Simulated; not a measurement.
```xyz
32
Lattice="-5.3397 5.3735 5.3829 5.3219 -5.3463 5.3377 5.3415 5.3482 -5.3557" Properties=species:S:1:pos:R:3 pbc="T T T"
Ge     5.4173     2.8955    -2.4411
Ge     5.4601     0.1445     0.2346
C      5.4289    -2.6855     2.7806
Si     2.3931     5.5027    -2.8635
Si     0.0746     0.0997    -0.0469
C      2.4848     2.6736    -0.0950
Ge     2.5175    -0.1654     2.8506
Ge     5.3788     2.4526     2.4673
Ge     2.4271    -2.6554     5.3356
Si     0.0178     5.2330    -0.0353
Si     0.0702     2.7558     2.6060
Si     2.7532     5.3229     2.6186
Ge     0.0539    -0.1654     5.1954
Si     2.6880     2.7199     5.3784
Ge    -2.6328     5.4555     2.7548
Si    -2.5113     2.6542     5.4454
C      1.3093    -1.3443     4.0980
C      6.6765     1.3479     1.3139
Si     1.2969     3.7362    -1.3914
Ge    -1.3558     1.3047     3.8645
Si     1.4791     1.5110     1.1533
Ge     3.7905     3.7950     1.0675
Si     3.9775     1.2546     4.0478
Ge    -3.9802     3.9444     4.0449
Si    -1.3903     4.0422     1.3371
Ge     1.3107     6.7034     1.3851
Si     1.3721     4.1179     4.0504
Ge     4.1249    -3.8764     3.8412
Ge     1.1659     1.4935     6.8234
Ge     3.9933     4.1841    -4.0011
Ge     3.8744     1.5394    -1.0750
Ge     4.2190    -1.4873     1.6334
```

The mixing enthalpy is taken against the end members in the diamond type, relaxed in the same cell and mesh.

Level of theory: PBE (plane waves to 420 eV, PAW). Scalar-relativistic, without spin–orbit coupling; PBE gaps are too small against experiment. Its k-point mesh 3×3×3, Fermi–Dirac width 0.01 eV.

Q: Give the composition and order of this alloy cell, and its volume, bond lengths, mixing enthalpy and gap.

A: A 32-atom cell of (Si,Ge,C) started in the diamond structure, site fractions Si 0.375, Ge 0.500, C 0.125, short-range order 0.00 among the nearest mixed sites of the first mixed sublattice (0 is random, a negative value favours unlike neighbours), space group P1 at the end.
The volume per atom comes out as 19.15 Å³ and the Ge–Si bonds (within 1.22 times the sum of covalent radii) is 2.403 Å on average, from 2.347 to 2.602 (22). The Ge–Ge bonds (within 1.22 times the sum of covalent radii) is 2.481 Å on average, from 2.401 to 2.577 (15). The C–Ge bonds (within 1.22 times the sum of covalent radii) comes out as 2.075 Å on average, from 2.023 to 2.187 (12) and the Si–Si bonds (within 1.22 times the sum of covalent radii) comes out as 2.360 Å on average, from 2.299 to 2.547 (11). The mixing enthalpy per site of the mixed sublattice is 210 meV and the departure of the mean lattice parameter from Vegard's line is -0.5 %. The PBE gap over the mesh and listed points off it is 0.12 eV.
